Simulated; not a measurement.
Step 1 of the relaxation of O vacancy (broken-bond start) in alpha cristobalite, charge 0: positions (Å) and forces (eV/Å). Level of theory: PBE, PAW (plane waves to 420 eV). 2×2×2 shifted k-points, no spin polarisation. The relaxation began from the geometry relaxed at the charge before, with small random moves. Other starts of this defect can end lower.

```
95
Lattice="10.1661 0.0000 0.0000 0.0000 10.1661 0.0000 0.0000 0.0000 14.1976" Properties=species:S:1:pos:R:3:forces:R:3 pbc="T T T"
Si     1.0951     4.0925     1.7973   -0.6375   -0.2653    0.6680
Si     1.5140     1.5829    -0.0319   -0.0447   -0.1644    0.3527
Si     3.6444     3.5409     3.5168   -0.0185   -0.4214    0.4338
Si     3.8284     0.9717     5.3302   -2.4944    1.0423   -0.3782
O      1.3865     0.5336     1.2122    0.1013    0.2655   -0.3804
O      1.2471     3.0778     0.5419    0.0200    0.0159   -0.1305
O      2.1168     3.7479     3.0178   -0.1265    0.1844   -0.3218
O      2.3080     1.0630     6.0480    3.4289   -0.3438   -1.4583
O      3.8022     2.0094     4.0423    0.2757   -0.4830    0.6664
O      3.9816     4.5477     4.7522    0.0562    0.3516    0.0196
O      4.6523     3.7331     2.2625   -0.0891    0.0970   -0.1037
Si     0.9645     3.9799     8.8378    0.3812   -0.8839   -1.5403
Si     1.1417     1.3919     7.0359   -4.8739    1.1600   -1.6871
Si     3.5974     3.6537    10.5822   -0.3121   -0.1189   -0.7218
Si     4.0302     1.1449    12.3749    0.1045   -0.0566   -0.1638
O      0.4767     1.2401    12.9613    0.2962    0.0535    0.1387
O      0.9430     0.3787     8.2418    0.4554   -2.0609    2.0106
O      1.1147     2.9786     7.5248    0.5825    0.0953    0.8747
O      2.0879     3.6704     9.9577    0.3911    0.1371    0.5730
O      3.0322     1.5502    13.5873    0.0482   -0.0216   -0.0817
O      3.8787     2.1405    11.0959    0.0570   -0.0922    0.2082
O      3.7551     4.6860    11.8136    0.0944    0.3367    0.4104
O      4.6321     4.0279     9.3773   -0.0275    0.0417    0.1888
Si     1.1574     9.1933     1.7555   -0.6140    0.1154    0.5147
Si     1.5374     6.6177     0.0308   -0.2261   -0.1574    0.2537
Si     3.6465     8.6106     3.5610   -0.0422    0.5568    0.2965
Si     4.0672     6.0721     5.3366   -0.0381   -0.4473    0.0999
O      0.4867     6.2757     5.7938    0.1437    0.1141    0.1009
O      1.3098     5.6161     1.3012    0.1448    0.3928   -0.3845
O      1.3670     8.1483     0.5410    0.0919   -0.1808   -0.2430
O      2.1468     8.9020     3.0106    0.1427   -0.1390   -0.0647
O      3.0163     6.2433     6.5707    0.1846    0.1133   -0.1137
O      3.7308     7.0996     4.1307    0.0200   -0.0756   -0.0994
O      3.9773     9.6352     4.7964    0.2674   -0.8093   -0.4840
O      4.7020     8.8174     2.3501   -0.3242   -0.1459    0.0741
Si     0.9611     8.9475     8.8250   -0.2049    3.6191    0.5936
Si     1.4929     6.4997     7.0499   -0.4429    0.1574    0.2488
Si     3.5436     8.7447    10.6636   -0.7108    0.1649   -0.5166
Si     4.0341     6.1710    12.4295    0.0655    0.0954   -0.4199
O      0.4947     6.3155    13.0171    0.1031    0.0182    0.0812
O      1.1285     5.4913     8.2696    0.0368    0.4008    0.1674
O      1.3267     8.0461     7.6060    0.6926   -2.1611   -1.7852
O      2.0322     8.9020    10.0377    0.5604   -0.3990    0.5418
O      3.0525     6.4380    13.6833   -0.0730   -0.0166    0.0733
O      3.7706     7.2441    11.2213    0.1201   -0.4237    0.3712
O      3.7109     9.7922    11.8851    0.0673    0.1573    0.1946
O      4.5858     9.0300     9.4540    0.2305    0.0141   -0.0028
Si     6.1706     3.9310     1.7431    0.2062    0.0482    0.3588
Si     6.5846     1.4296    -0.0533    0.0606   -0.1519    0.5098
Si     8.6733     3.6838     3.5474    1.5280   -2.1961    1.5773
Si     8.8959     1.0783     5.3626    5.4029    1.1377    1.1052
O      4.9624     1.3217     6.3854    0.7569    0.2205    0.7259
O      6.2409     0.4315     1.1938    0.0032    0.2755   -0.3661
O      6.4661     2.9662     0.4788    0.0228   -0.1891   -0.2776
O      7.1921     3.5823     2.9755   -1.2663    0.3165   -0.7203
O      7.6361     1.2797     6.2499   -3.3624    0.2063    1.5515
O      9.1098     2.1766     4.1743   -1.0111    1.2384   -1.0020
O      8.7675     4.7111     4.7943   -0.0806    0.6760    0.1110
O      9.7328     3.9891     2.3806    0.5734    0.3678   -0.6705
Si     6.1893     4.1385     8.9252   -0.0369   -0.2933   -0.1724
Si     6.3336     1.5267     7.2407    0.9910    0.0821   -1.2614
Si     8.6559     3.5534    10.7109    0.5150   -0.2638   -0.3593
Si     9.1451     0.9805    12.4099   -0.2736   -0.0796   -0.1306
O      5.5700     1.2013    12.9044   -0.1957   -0.0098   -0.1496
O      6.4099     0.5111     8.4883   -0.1206   -0.2093    0.3035
O      6.4690     3.0621     7.7349   -0.1727    0.0657    0.1786
O      7.1411     3.8361    10.2100   -0.2049    0.1012    0.0762
O      8.1068     1.1521    13.6511   -0.0230    0.0113   -0.0579
O      8.7913     2.0008    11.1976   -0.0899    0.2916    0.0033
O      9.0508     4.5254    11.9489   -0.0467    0.0001    0.0893
O      9.6500     3.7813     9.4350   -0.5193    0.1064    0.5849
Si     6.1866     9.0908     1.7874    0.5932    0.1855    0.4526
Si     6.6029     6.5046     0.0382   -0.1463    0.0566    0.1748
Si     8.7773     8.7518     3.5119    0.3281    1.0161    0.8561
Si     9.1088     6.2281     5.2952   -0.0367   -0.3630   -0.3455
O      5.5694     6.3213     5.9088   -0.1516   -0.0386   -0.1286
O      6.3313     5.4812     1.2779   -0.0142    0.0933   -0.1614
O      6.5090     8.0289     0.6088    0.0261   -0.2870   -0.2885
O      7.2540     9.0076     3.0327   -0.6762   -0.1722   -0.5726
O      8.1233     6.6252     6.5214    0.0324   -0.0269   -0.0314
O      8.9465     7.2286     4.0208   -0.0067   -0.3493    0.0577
O      9.1157     9.7633     4.7743   -0.6418   -1.4903   -0.9902
O      9.7822     9.0872     2.2907    0.3643   -0.1917   -0.4099
Si     6.1292     9.1402     8.9576   -0.0459   -0.0329   -0.4310
Si     6.6093     6.6610     7.1054    0.1013    0.3029    0.0683
Si     8.6584     8.5613    10.6728    0.5378   -0.0714   -0.3889
Si     9.1470     6.0569    12.4878    0.1489   -0.0995   -0.1210
O      5.5604     6.2847    12.9931    0.1099   -0.0162    0.0550
O      6.4786     5.6221     8.3443   -0.0337    0.0022    0.1223
O      6.3457     8.1710     7.6612   -0.0788    0.0001    0.2271
O      7.1301     8.7762    10.1802   -0.1806   -0.0120    0.1284
O      8.1201     6.2687    13.7175   -0.0843    0.0333    0.0364
O      8.8138     7.0495    11.2525   -0.1066    0.1830   -0.0030
O      9.0668     9.6316    11.8206   -0.0632   -0.0163    0.1280
O      9.6310     8.6927     9.3644   -0.4949   -0.2910    0.4828
```

The cell's energy here lies 1.94 eV above the relaxed end, reached after 7 steps.
